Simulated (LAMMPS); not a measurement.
Symmetric tilt boundaries about [1-10] in NiAl (CsCl type) at 0 K, each the lowest of many starting structures.

Model: classical force field (static), pair style meam, file MoCoNiVFeAlCr_2nn.meam; code LAMMPS.

| rotation (°) | energy | Σ | excess volume | plane |
|---|---|---|---|---|
| 38.9 | 1.28 J/m² | 9 | 0.18 Å | (114) |
| 70.5 | 0.581 J/m² | 3 | 0.12 Å | (112) |
| 109 | 0.951 J/m² | 3 | 0.36 Å | (111) |
| 130 | 1.19 J/m² | 11 | 0.34 Å | (332) |
